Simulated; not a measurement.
Consider a 16-atom cell of (Si,Ge)C started in the wurtzite structure, site fractions Si 0.500, Ge 0.500, short-range order 0.00 in the first shell of the mixed sites (0 is random, a negative value favours unlike neighbours), space group P3m1 at the end, an ordered arrangement that its symmetry holds. Its relaxed cell:

```yaml
crystal:
  lattice:
    - [-3.16941, 0.00006, -5.21579]
    - [3.16938, -0.00007, -5.21577]
    - [3.16951, -5.48972, 0.00000]
  atoms:
    - { symbol: Ge, position: [0.91571, 0.58238, 0.33333] }
    - { symbol: Ge, position: [0.41571, 0.08238, 0.33333] }
    - { symbol: Ge, position: [0.91571, 0.58238, 0.83333] }
    - { symbol: Ge, position: [0.41571, 0.08238, 0.83333] }
    - { symbol: Si, position: [0.83170, 0.16502, 0.16667] }
    - { symbol: Si, position: [0.33170, 0.66502, 0.16667] }
    - { symbol: Si, position: [0.83170, 0.16502, 0.66667] }
    - { symbol: Si, position: [0.33170, 0.66502, 0.66667] }
    - { symbol: C, position: [0.72283, 0.38948, 0.33334] }
    - { symbol: C, position: [0.22283, 0.88948, 0.33334] }
    - { symbol: C, position: [0.72283, 0.38948, 0.83334] }
    - { symbol: C, position: [0.22283, 0.88948, 0.83334] }
    - { symbol: C, position: [0.14976, 0.48311, 0.16666] }
    - { symbol: C, position: [0.64976, 0.98311, 0.16666] }
    - { symbol: C, position: [0.14976, 0.48311, 0.66666] }
    - { symbol: C, position: [0.64976, 0.98311, 0.66666] }
```

Values marked by level come from PBE (plane waves to 420 eV, PAW); PBE with spin-orbit coupling (plane waves to 420 eV, PAW); HSE06 (plane waves to 420 eV, PAW). Geometries and values that name no level are of the first. Values not marked SOC have no spin–orbit coupling; PBE gaps are too small against experiment. Its k-point mesh 5×5×4, Fermi–Dirac width 0.01 eV. HSE06 ran on meshes of its own (3×3×3); its edges and gaps are taken over the mesh and over extra points off it, mostly where PBE has its edges.

Q: Work out the volume per atom and the bond lengths from the relaxed cell above, and predict the gap.

A: 
```
Quantity                                                                                  Result
--------------------------------------------------  --------------------------------------------
volume per atom                                                                         11.34 Å³
C–Ge bonds                                          1.973 Å on average, from 1.960 to 2.012 (16)
C–Si bonds                                          1.919 Å on average, from 1.898 to 1.927 (16)
PBE gap over the mesh and a search of the zone                                           2.30 eV
HSE06 gap (3×3×3 mesh)                                                                   3.18 eV
PBE+SOC gap on the mesh (PBE there: 2.39 eV)                                             2.38 eV
```
